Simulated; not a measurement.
# NaNbO3: carrier doping

Start from NaNbO$_{3}$ in the cubic perovskite structure (space group Pm-3m, No. 221; a model cell).

```xyz
5
Lattice="3.9483 0.0000 0.0000 0.0000 3.9483 0.0000 0.0000 0.0000 3.9483" Properties=species:S:1:pos:R:3 pbc="T T T"
Na     0.0000     0.0000     0.0000
Nb     1.9742     1.9742     1.9742
O      0.0000     1.9742     1.9742
O      1.9742     1.9742     0.0000
O      1.9742     0.0000     1.9742
```

Carriers are added at fixed cell with a uniform background; the Fermi–Dirac width is that of 300 K.

Level of theory: r2SCAN (PAW; 500 eV plane waves; without spin-orbit coupling).

Notes on the quantities. Fermi level from band edge: Fermi level relative to the doped band's edge (positive inside the band; to 0.05 eV).

```tsv
variant	Fermi level from band edge	gap between the host's bands
undoped	–	2.09 eV
electrons 2.0×10^21 cm⁻³	+0.25 eV	2.21 eV
electrons 5.0×10^21 cm⁻³	+0.45 eV	2.39 eV
electrons 7.0×10^21 cm⁻³	+0.75 eV	2.51 eV
electrons 1.0×10^22 cm⁻³	+0.85 eV	2.68 eV
holes 2.0×10^21 cm⁻³	+0.05 eV	2.15 eV
holes 5.0×10^21 cm⁻³	+0.15 eV	2.25 eV
holes 7.0×10^21 cm⁻³	+0.20 eV	2.31 eV
holes 1.0×10^22 cm⁻³	+0.25 eV	2.41 eV
```

Charged cell with a jellium background: band edges are those of the host's band count, energies are not comparable with the neutral cell, and many-body gap narrowing is missing. Whether these cells are dynamically stable was not tested. Many cubic perovskites are stable only at high temperature; tilts and polar distortions were not tested.
